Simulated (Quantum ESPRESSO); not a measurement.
The steps of a band-structure calculation for PbO (P1, 4 atoms in the cell) with Quantum ESPRESSO.

Method: LDA (PZ), GBRV 1.5 ultrasoft (LDA) pseudopotentials (plane waves; Quantum ESPRESSO).

Step 1 (scf):

```fortran
&control
 calculation = 'scf',
 outdir = './tmp',
 pseudo_dir = './',
 tprnfor = .true.,
 tstress = .true.,
/
&system
 ibrav = 0,
 nat = 4,
 ntyp = 2,
 ecutwfc = 40,
 ecutrho = 200,
 occupations = 'smearing',
 smearing = 'fermi-dirac',
 degauss = 0.0036749,
/
&electrons
 conv_thr = 1.0e-11,
/
ATOMIC_SPECIES
Pb   207.2000  pb_lda_v1.uspp.F.UPF
O     15.9990  o_lda_v1.2.uspp.F.UPF
CELL_PARAMETERS angstrom
   3.9995100000     0.0000000000     0.0000000000
   0.0000000000     3.9995100000     0.0000000000
   0.0000000000     0.0000000000     5.2598200000
ATOMIC_POSITIONS alat
Pb    0.4788910000   -0.0223590000    0.2728865911
Pb    0.0023510000    0.5314220000    1.0367310102
O     0.5088100000    0.4848040000    0.0041912750
O     0.0099470000    0.0061330000    0.0013072254
K_POINTS automatic
4 4 3  0 0 0
```

Step 2 (bands):

```fortran
&control
 calculation = 'bands',
 outdir = './tmp',
 pseudo_dir = './',
 verbosity = 'high',
/
&system
 ibrav = 0,
 nat = 4,
 ntyp = 2,
 ecutwfc = 40,
 ecutrho = 200,
 occupations = 'smearing',
 smearing = 'fermi-dirac',
 degauss = 0.0036749,
 nbnd = 28,
/
&electrons
 conv_thr = 1.0e-11,
 startingwfc = 'random',
 diago_thr_init = 1.0d-6,
 diagonalization = 'cg',
/
ATOMIC_SPECIES
Pb   207.2000  pb_lda_v1.uspp.F.UPF
O     15.9990  o_lda_v1.2.uspp.F.UPF
CELL_PARAMETERS angstrom
   3.9995100000     0.0000000000     0.0000000000
   0.0000000000     3.9995100000     0.0000000000
   0.0000000000     0.0000000000     5.2598200000
ATOMIC_POSITIONS alat
Pb    0.4788910000   -0.0223590000    0.2728865911
Pb    0.0023510000    0.5314220000    1.0367310102
O     0.5088100000    0.4848040000    0.0041912750
O     0.0099470000    0.0061330000    0.0013072254
K_POINTS crystal_b
12
  0.00000000   0.00000000   0.00000000   8  ! G
  0.00000000   0.50000000   0.00000000   8  ! X
  0.50000000   0.50000000   0.00000000  11  ! M
  0.00000000   0.00000000   0.00000000   6  ! G
  0.00000000   0.00000000   0.50000000   8  ! Z
  0.00000000   0.50000000   0.50000000   8  ! R
  0.50000000   0.50000000   0.50000000  11  ! A
  0.00000000   0.00000000   0.50000000   1  ! Z
  0.00000000   0.50000000   0.00000000   6  ! X
  0.00000000   0.50000000   0.50000000   1  ! R
  0.50000000   0.50000000   0.00000000   6  ! M
  0.50000000   0.50000000   0.50000000   1  ! A
```

Step 3 (bands.x):

```fortran
&bands
 outdir = './tmp',
 filband = 'bands.dat',
 lsym = .false.,
/
```

Output of bands (abridged):

```
     Atomic positions and unit cell read from directory:
     ./tmp/pwscf.save/
     G-vector sticks info
     --------------------
     sticks:   dense  smooth     PW     G-vecs:    dense   smooth      PW
     Sum         901     725    221                27017    19413    3259

     bravais-lattice index     =            0
     lattice parameter (alat)  =       7.5580  a.u.
     unit-cell volume          =     567.7813 (a.u.)^3
   [... lines left out ...]
     number of k points=    75  Fermi-Dirac smearing, width (Ry)=  0.0037
   [... lines left out ...]
        k(    2) = (   0.0000000   0.0625000   0.0000000), wk =   0.0266667
        k(    3) = (   0.0000000   0.1250000   0.0000000), wk =   0.0266667
   [... 72 lines left out ...]

     Dense  grid:    27017 G-vectors     FFT dimensions: (  36,  36,  45)

     Smooth grid:    19413 G-vectors     FFT dimensions: (  32,  32,  45)

     The potential is recalculated from file :
     ./tmp/pwscf.save/charge-density

     negative rho (up, down):  3.214E-02 0.000E+00

     Band Structure Calculation
     CG style diagonalization

     ethr =  1.00E-06,  avg # of iterations = 42.0

     End of band structure calculation

          k = 0.0000 0.0000 0.0000 (  2437 PWs)   bands (ev):

   -10.8243 -10.2855  -8.2228  -8.2127  -8.1409  -8.1120  -8.0337  -7.9721
    -7.9489  -7.9099  -7.8627  -6.2743   0.2592   1.5509   3.1149   3.1249
     5.6302   5.6629   5.8990   7.5872   9.6002  11.9969  13.7425  13.8537
    14.0537  14.1320  15.6309  16.1054

          k = 0.0000 0.0625 0.0000 (  2435 PWs)   bands (ev):

   -10.8157 -10.2860  -8.2218  -8.2089  -8.1383  -8.1104  -8.0371  -7.9711
    -7.9479  -7.9023  -7.8615  -6.2889   0.2392   1.5364   3.1059   3.1679
     5.5217   5.6586   5.8984   7.6038   9.7208  12.0190  13.4888  13.7699
    13.9261  14.1482  15.7145  16.2107

   [... 73 blocks of this kind left out ...]
```

Output of bands.x (abridged):

```
     Reading xml data from directory:

     ./tmp/pwscf.save/

     G-vector sticks info
     --------------------
     sticks:   dense  smooth     PW     G-vecs:    dense   smooth      PW
     Sum         901     725    221                27017    19413    3259

     negative rho (up, down):  3.214E-02 0.000E+00
     Reading collected, re-writing distributed wavefunctions
     high-symmetry point:  0.0000 0.0000 0.0000   x coordinate   0.0000
     high-symmetry point:  0.0000 0.5000 0.0000   x coordinate   0.5000
     high-symmetry point:  0.5000 0.5000 0.0000   x coordinate   1.0000
     high-symmetry point:  0.0000 0.0000 0.0000   x coordinate   1.7071
     high-symmetry point:  0.0000 0.0000 0.3802   x coordinate   2.0873
     high-symmetry point:  0.0000 0.5000 0.3802   x coordinate   2.5873
     high-symmetry point:  0.5000 0.5000 0.3802   x coordinate   3.0873
     high-symmetry point:  0.0000 0.0000 0.3802   x coordinate   3.7944
     high-symmetry point:  0.0000 0.5000 0.0000   x coordinate   3.7944
     high-symmetry point:  0.0000 0.5000 0.3802   x coordinate   4.1746
     high-symmetry point:  0.5000 0.5000 0.0000   x coordinate   4.1746
     high-symmetry point:  0.5000 0.5000 0.3802   x coordinate   4.5548

     Plottable bands (eV) written to file bands.dat.gnu
     Bands written to file bands.dat

   JOB DONE.
```

The gap along the path is 1.42 eV.

The starting cell comes from a database of computed structures (which also holds hypothetical and non-ambient phases and stackings), without a prior relaxation at this level. Its atoms were displaced at random from the sites of space group no. 129. Spin-orbit coupling is off.
